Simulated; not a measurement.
The reference is KNbO₃ in the cubic perovskite structure (space group Pm-3m, No. 221; a = 4.027 Å).

Calculations: unnamed code, PBE, PAW, cutoff 420 eV, scalar-relativistic without spin-orbit coupling, earlier PAW set.

One change was made to it. Results:

The smallest direct gap goes up by 0.12 eV (2.19 eV → 2.31 eV); the lattice parameter a shrinks by 0.0963 Å to 3.930 Å.

Problem. Which of these changes matches the shifts?
A) pressure 50 GPa
B) pressure −1 GPa
C) pressure 15 GPa
D) pressure 30 GPa

Solution. C, pressure 15 GPa. For comparison, the smallest direct gap in the other runs: pressure 30 GPa gives 2.37 eV; pressure 50 GPa gives 2.40 eV; pressure −1 GPa gives 2.17 eV.

Load acts through the strain it causes; cell and atoms are relaxed under it. No phonon test of stability was made. Competing high-pressure phases were not computed. Many cubic perovskites are stable only at high temperature; tilts and polar distortions were not tested. This is not the structure that KNbO3 has at room temperature and ambient pressure.
